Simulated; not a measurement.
Starting structure for a constructed model of the (111) surface of fcc Pt, (√3x√3)R30° layer of Se, one a cell, on the site that continues the host's stacking (bottom of the slab: a bare face, its two planes held).

```yaml
crystal:
  lattice:
    - [4.21082, 2.43112, 0.00000]
    - [-4.21082, 2.43112, 0.00000]
    - [0.00000, 0.00000, 30.00000]
  atoms:
    - { symbol: Pt, position: [0.00000, 0.66667, 0.27342] }
    - { symbol: Pt, position: [0.33333, 0.33333, 0.27342] }
    - { symbol: Pt, position: [0.66667, 0.00000, 0.27342] }
    - { symbol: Pt, position: [0.00000, 0.33333, 0.34982] }
    - { symbol: Pt, position: [0.33333, 0.00000, 0.34982] }
    - { symbol: Pt, position: [0.66667, 0.66667, 0.34982] }
    - { symbol: Pt, position: [0.00000, 0.00000, 0.42623] }
    - { symbol: Pt, position: [0.33333, 0.66667, 0.42623] }
    - { symbol: Pt, position: [0.66667, 0.33333, 0.42623] }
    - { symbol: Pt, position: [0.00000, 0.66667, 0.50263] }
    - { symbol: Pt, position: [0.33333, 0.33333, 0.50263] }
    - { symbol: Pt, position: [0.66667, 0.00000, 0.50263] }
    - { symbol: Pt, position: [0.00000, 0.33333, 0.57903] }
    - { symbol: Pt, position: [0.33333, 0.00000, 0.57903] }
    - { symbol: Pt, position: [0.66667, 0.66667, 0.57903] }
    - { symbol: Pt, position: [0.00000, 0.00000, 0.65543] }
    - { symbol: Pt, position: [0.33333, 0.66667, 0.65543] }
    - { symbol: Pt, position: [0.66667, 0.33333, 0.65543] }
    - { symbol: Se, position: [0.00000, 0.66667, 0.72658] }
```

The numbers are results of PBE (plane waves to 420 eV, PAW), not measurements.

Slab: 19 atoms, 13.6 Å thick at the start; k 9x9x1, smearing 0.1 eV, dipole-corrected; 6 atoms held, the rest relaxed; symmetry of the start imposed; no spin, no spin-orbit, no U. Held atoms (counted from 1): 1, 2, 3, 4, 5, 6.

### Question
Which atoms move most when this structure relaxes, how far, and what energy is gained?

### Answer
the energy falls by 0.62 eV. It is one candidate, not shown to be the stable structure of the face. Moves over a fifth of the largest (Å, atoms counted from 1):

```json
[
 {"atom": "Se19", "Δx": "0.00", "Δy": "0.00", "Δz": "-0.35"}
]
```

Path of the relaxation:

| step | E − E_final (eV) | largest force component (eV/Å) |
|---|---|---|
| 1 | 0.623 | 2.742 |
| 2 | 0.099 | 1.204 |
| 3 | 0.015 | 0.373 |
| 4 | 0.000 | 0.026 |
| 5 | 0.000 | 0.002 |
